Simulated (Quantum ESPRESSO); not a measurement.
Checking a run of Quantum ESPRESSO on the (101) slab of NaCl (cut from a parent of space group no. 225; 16 atoms in the cell). The aim is a self-consistent single point with DFT, PBE, plane waves, GBRV 1.5 ultrasoft (PBE) pseudopotentials.

Cell that was meant: a = 5.6921 Å, b = 8.0498 Å, c = 17.9271 Å, α = 90.00°, β = 90.00°, γ = 90.00°.

Part of the input:

```fortran
ATOMIC_SPECIES
Na    22.9898  na_pbe_v1.5.uspp.F.UPF
Cl    35.4500  cl_pbe_v1.4.uspp.F.UPF
ATOMIC_POSITIONS angstrom
Na    0.0000000000    0.6250026492    0.4448968407
Na    0.5000027251    0.3749999796    0.3346810299
Na    0.0000000000    0.1249973099    0.4448968407
Na    0.5000027251    0.8749972691    0.3346810299
Na    0.0000000000    0.1249973099    0.6653105352
Na    0.5000027251    0.8749972691    0.5551126515
Na    0.0000000000    0.6250026492    0.6653105352
Na    0.5000027251    0.3749999796    0.5551126515
Cl    0.0000000000    0.8749972691    0.3346810299
Cl    0.5000027251    0.1249973099    0.4448968407
Cl    0.0000000000    0.3749999796    0.3346810299
Cl    0.5000027251    0.6250026492    0.4448968407
Cl    0.0000000000    0.3749999796    0.5551126515
Cl    0.5000027251    0.6250026492    0.6653105352
Cl    0.0000000000    0.8749972691    0.5551126515
Cl    0.5000027251    0.1249973099    0.6653105352
K_POINTS automatic
4 3 1  0 0 0
CELL_PARAMETERS angstrom
```

Log, with long lists cut:

```
     G-vector sticks info
     --------------------
     sticks:   dense  smooth     PW     G-vecs:    dense   smooth      PW
   [... lines left out ...]
        k(    5) = (  -0.5000000   0.0000000   0.0000000), wk =   0.1666667
        k(    6) = (  -0.5000000   0.2357023   0.0000000), wk =   0.3333333
        k(    7) = (  -0.2500000   0.2357023   0.0000000), wk =   0.3333333

     Dense  grid:   264701 G-vectors     FFT dimensions: (  50,  72, 160)

     Smooth grid:   189491 G-vectors     FFT dimensions: (  45,  64, 144)

     Initial potential from superposition of free atoms

     starting charge     127.9496, renormalised to     128.0000

     negative rho (up, down):  2.961E-03 0.000E+00
     Self-consistent Calculation

     iteration #  1     ecut=    40.00 Ry     beta= 0.40

---- Real-time Memory Report at c_bands before calling an iterative solver
           897 MiB given to the printing process from OS
           418 MiB allocation reported by mallinfo(arena+hblkhd)
------------------

     total energy              =    8173.55040113 Ry
     estimated scf accuracy    <    2754.14137049 Ry

     iteration #  2     ecut=    40.00 Ry     beta= 0.40

---- Real-time Memory Report at c_bands before calling an iterative solver
   [... lines left out ...]
           544 MiB allocation reported by mallinfo(arena+hblkhd)
------------------

     negative rho (up, down):  5.899E-07 0.000E+00

     total energy              =    7404.18092422 Ry
     estimated scf accuracy    <          1.8E-09 Ry

     iteration # 25     ecut=    40.00 Ry     beta= 0.40

---- Real-time Memory Report at c_bands before calling an iterative solver
          1300 MiB given to the printing process from OS
           544 MiB allocation reported by mallinfo(arena+hblkhd)
------------------

     negative rho (up, down):  5.913E-07 0.000E+00
     End of self-consistent calculation

  *********-825.6323-629.7075-441.0569-420.2173-398.4689-315.5193-273.2308

  *********-825.0340-629.4903-441.0227-419.9833-398.4872-315.5149-273.2117

     the Fermi energy is     1.6407 ev

!    total energy              =    7404.18092422 Ry
     estimated scf accuracy    <          1.3E-10 Ry
     smearing contrib. (-TS)   =       0.00023865 Ry
     internal energy E=F+TS    =    7404.18068557 Ry

     convergence has been achieved in  25 iterations

     negative rho (up, down):  5.913E-07 0.000E+00

     Forces acting on atoms (cartesian axes, Ry/au):

     atom    1 type  1   force = -1371.98124679  837.99323049-1240.00243144
     atom    2 type  1   force =   875.24311555 -551.47021808-2190.90568747
   [... lines left out ...]
     Total force =  6970.990617     Total SCF correction =     0.000081
   [... lines left out ...]

     negative rho (up, down):  5.913E-07 0.000E+00
          total   stress  (Ry/bohr**3)                   (kbar)     P=   109211.69
   0.55095643   0.09820802  -0.09646980        81048.49    14446.90   -14191.20
   0.09820802   1.02286914  -0.10338955        14446.90   150469.24   -15209.13
  -0.09646980  -0.10338955   0.65339234       -14191.20   -15209.13    96117.33

   JOB DONE.
```

Problem. Can these results be used? Check the input.

Solution. The run is not sound. The fault is this: crystal numbers under an angstrom card. Numbers meant as fractions of the cell vectors were read as lengths, or the reverse, so the atoms sit in the wrong places. To fix it, make label and numbers agree, by changing either. The run converged in 25 iterations without an error; against the sound input the free energy rises by 7170 eV/atom and no clean gap remains on the mesh (levels overlap or are partly filled), against 4.04 eV before.

The sound input it was made from differs as follows (other fixes are possible):
```diff
-ATOMIC_POSITIONS angstrom
-Na    0.0000000000    0.6250026492    0.4448968407
-Na    0.5000027251    0.3749999796    0.3346810299
-Na    0.0000000000    0.1249973099    0.4448968407
-Na    0.5000027251    0.8749972691    0.3346810299
-Na    0.0000000000    0.1249973099    0.6653105352
-Na    0.5000027251    0.8749972691    0.5551126515
-Na    0.0000000000    0.6250026492    0.6653105352
-Na    0.5000027251    0.3749999796    0.5551126515
-Cl    0.0000000000    0.8749972691    0.3346810299
-Cl    0.5000027251    0.1249973099    0.4448968407
-Cl    0.0000000000    0.3749999796    0.3346810299
-Cl    0.5000027251    0.6250026492    0.4448968407
-Cl    0.0000000000    0.3749999796    0.5551126515
-Cl    0.5000027251    0.6250026492    0.6653105352
-Cl    0.0000000000    0.8749972691    0.5551126515
-Cl    0.5000027251    0.1249973099    0.6653105352
+ATOMIC_POSITIONS crystal
+Na    0.0000000000    0.6250000000    0.4448960000
+Na    0.5000000000    0.3750000000    0.3346890000
+Na    0.0000000000    0.1250000000    0.4448960000
+Na    0.5000000000    0.8750000000    0.3346890000
+Na    0.0000000000    0.1250000000    0.6653110000
+Na    0.5000000000    0.8750000000    0.5551040000
+Na    0.0000000000    0.6250000000    0.6653110000
+Na    0.5000000000    0.3750000000    0.5551040000
+Cl    0.0000000000    0.8750000000    0.3346890000
+Cl    0.5000000000    0.1250000000    0.4448960000
+Cl    0.0000000000    0.3750000000    0.3346890000
+Cl    0.5000000000    0.6250000000    0.4448960000
+Cl    0.0000000000    0.3750000000    0.5551040000
+Cl    0.5000000000    0.6250000000    0.6653110000
+Cl    0.0000000000    0.8750000000    0.5551040000
+Cl    0.5000000000    0.1250000000    0.6653110000
```

With that input, the run converged in 11 iterations: free energy E − TS -14028.6332 eV; top of the valence band (on the code's own zero) -2.63 eV; gap on the k-point mesh 4.04 eV; pressure averaged over the cell with its vacuum -0.27 GPa; largest force (vector length) 0.309 eV/Å (DFT, PBE, plane waves, GBRV 1.5 ultrasoft (PBE) pseudopotentials).

On the sound input: the starting cell comes from a database of computed structures (which also holds hypothetical and non-ambient phases and stackings), without a prior relaxation at this level. The slab is cut from that crystal, and its faces are unrelaxed. Its lattice was rescaled in the plane by a random factor within 2.5 % of one. Spin polarisation is off, though cut faces can carry moments; a gap of a slab can lie between surface states.
